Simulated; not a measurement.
A stack in vacuum: Pd-slab (2×2) on GaN-ML (√3×√3), twisted by 210.0° (the planes next to the gap being Ga/N below and Pd above; GaN-ML a predicted or substrate-bound sheet, here free; layers strained to one cell); the local minimum reached from a spacing of 2.1 Å, and another start can end elsewhere.

Calculation: PBE+D3(BJ) (plane waves to 420 eV, PAW). No spin–orbit coupling. Its k-point mesh 9×9×1, Fermi–Dirac width 0.05 eV. A dipole correction is on.

Problem. Predict its spacing, binding and band alignment.

Solution. 
- gap between facing atomic planes: 2.35 Å
- step of the vacuum level across the stack (top less bottom): +0.40 eV
- in-plane strain of Pd-slab against the same thin slab relaxed alone: +2.7 %
- interaction energy of the frozen layers: -106.5 meV/Å²
- interaction energy without the D3 term at this geometry: -54.6 meV/Å²
- work functions of the lower and upper faces: 4.84 and 5.24 eV
- estimate of the barrier from a rigid shift of the sheet's edges: withheld, since binding this strong or this close can mix the sheet's bands with the metal's
- work function of the free Pd-slab face: 5.26 eV
- electron barrier by the Schottky–Mott rule, from the layers frozen as in the stack: 2.62 eV (more than the frozen sheet's PBE gap of 2.08 eV, so the rule puts the metal's Fermi level inside the sheet's valence band, and this is no real barrier height)
